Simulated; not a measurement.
## Effect of biaxial strain −1.76 %, plane normal [111], relaxed out of plane on Mo

Base system: Mo in the bcc (W type) structure (space group Im-3m, No. 229; a = 3.161 Å; relaxed with 0.1 eV smearing). Axes: x, y, z lie along the cube axes.

The change: biaxial strain −1.76 %, plane normal [111], relaxed out of plane (Cartesian); in-plane vectors clamped, the third vector and the atoms free.

All numbers come from plane-wave PAW DFT at the PBE level (unnamed code 420 eV), no spin-orbit coupling, earlier PAW set. Settings: 29×29×29 k-points, 0.1 eV Fermi–Dirac smearing.

The volume per atom drops by 0.268 Å³ (15.79 Å³ → 15.53 Å³) and the space group changes from Im-3m (No. 229) to R-3m (No. 166). The energy grows by 12 meV/atom and the pressure (mean of the normal stresses, compression positive) goes from zero to 4.8 GPa. The band gap stays zero and the out-of-plane strain amounts to +1.85 %. The ratio −ε⊥/ε∥ comes out as 1.05.

Cost of the whole job for the changed cell (relaxation, final SCF and bands): around 100 core-seconds (rough).

No phonon test of stability was made. The final runs are not spin-polarised.
